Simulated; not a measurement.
Cs: energy against volume

Cs (bcc, Im-3m, 108.387 Å³/atom at rest, cube axes along x, y and z) under an equal strain ε along all three axes. PBEsol in a plane-wave DFT program (PAW, default set), 420 eV, 16×16×16 Γ-centred mesh, Fermi-Dirac smearing 0.10 eV; ions are relaxed within the symmetry of each cell.

Here V stands for volume and E for E less E0.

| volume (Å³/atom) | E less E0 (meV/atom) | pressure (GPa) |
|---|---|---|
| 98.922 | ? | ? |
| 102.013 | 2.73 | 0.14 |
| 103.583 | 1.53 | 0.10 |
| 105.168 | 0.69 | 0.07 |
| 106.770 | 0.18 | 0.03 |
| 108.387 | 0.00 | 0.00 |
| 110.021 | 0.14 | -0.03 |
| 111.672 | 0.58 | -0.06 |
| 113.338 | 1.32 | -0.08 |
| 115.022 | 2.34 | -0.11 |

Question: Fit E against V with the third-order Birch-Murnaghan form, a cubic in V^(-2/3), and predict the withheld value at V = 98.922.

Answer: With u = V^(-2/3) - 0.0440, the rows have u = 0.0018033, 0.0013393, 0.0008826, 0.0004325, -0.0000105, -0.0004472, -0.0008775, -0.0013011, -0.0017189. Least squares gives E = 0.002 + 60.5·u + 816167·u² - 6119973·u³. Residuals (row less fit): 0.001, -0.002, 0.003, 0.000, -0.001, 0.001, -0.002, 0.002, -0.001; standard error 0.002 (degrees of freedom: 5). Its minimum lies at u = -0.0000370, so V0 = (0.0439630)^(-3/2) = 108.5. There d²E/du² = 1634000 and d³E/du³ = -3.672e7, so B0 = (4/9) × 108.5^(-7/3) × 1634000 × 0.160218 = 2.07 GPa (the last factor turns the table's units into GPa). At the withheld row, u = 0.0027525, so E = 0.002 + 60.5 × 0.0027525 + 816167 × 0.0027525² - 6119973 × 0.0027525³ = 6.224 meV/atom. The calculation gives 6.22 meV/atom, which the fit meets to the printed digits. The row lies outside the fitted rows, so this is an extrapolation. The fitted rows scatter only by rounding.

In a metal these values are sensitive to mesh and smearing; energies are taken to zero smearing, stresses follow the free energy. Other structures, which can take over under pressure, weren't tried. Rows are the converged runs of the series near zero and its far end; series whose fitted rows scatter by over a few per cent of the range, as at a crossing or softening among them, aren't shown in this form.
